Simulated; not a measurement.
Step by step: energy of one form of HfBN over another

This concerns the energy of one form of HfBN over another. The value is E(A) − E(B), in meV per atom.

A: HfBN (P6₃/mmc), 6 atoms in the cell; this is a structure built by hand that this text hasn't matched to a measured one; metallic (partly filled levels) with PBE.
```xyz
6
Lattice="3.1948 0.0000 0.0000 -1.5974 2.7667 0.0000 0.0000 0.0000 6.8526" Properties=species:S:1:pos:R:3 pbc="T T T"
Hf     0.0000     0.0000     0.0000
B      0.0000     1.8445     1.7132
N      1.5974     0.9222     1.7132
Hf     0.0000     0.0000     3.4263
N      0.0000     1.8445     5.1395
B      1.5974     0.9222     5.1395
```

B: HfBN (P-6m2), 3 atoms in the cell; this is a structure built by hand that this text hasn't matched to a measured one; metallic (partly filled levels) with PBE.
```yaml
crystal:
  lattice:
    - [2.64524, 0.00000, 0.00000]
    - [-1.32262, 2.29085, 0.00000]
    - [0.00000, 0.00000, 7.84712]
  atoms:
    - { symbol: Hf, position: [0.00000, 0.00000, 0.00000] }
    - { symbol: B, position: [0.33333, 0.66667, 0.50000] }
    - { symbol: N, position: [0.66667, 0.33333, 0.50000] }
```

Method: PAW, neutral cells at 0 K with nuclei at rest, on structures from PBE. The program runs with its PAW set soft_1. Other levels take these structures. The lattices are those relaxed with PBE, so at other levels the solids can be strained. Both forms were relaxed from symmetric starts with no random displacement, which keeps the BN layers flat; either form may be a saddle that would distort to a lower energy. A dispersion term (D3(BJ), or D4 for r2SCAN) was computed beside these levels and is taken off wherever the name lacks it. Space groups of crystals are read within 0.01 Å. Spin-orbit coupling is left out.

Total energies of the cells in eV, at zero smearing width. They compare only within one column; the weights balance every element.

```tsv
cell	atoms	weight	r2SCAN
A: HfBN (P6₃/mmc)	6	+1	-32549.36537
B: HfBN (P-6m2)	3	−2	-16274.89649
```

r2SCAN: (-32549.36537) − 2 × (-16274.89649) = 0.428 eV; dividing by 6 atoms gives 71 meV/atom.

What follows from the r2SCAN value: Against the thermal energy at 300 K, k_BT = 25.9 meV, the difference of 71.3 meV per atom is 2.8 k_BT. If both forms are stable against distortion, then to turn the order at 1000 K, where k_BT = 86.2 meV, the higher one would need 0.83 k_B per atom more entropy.
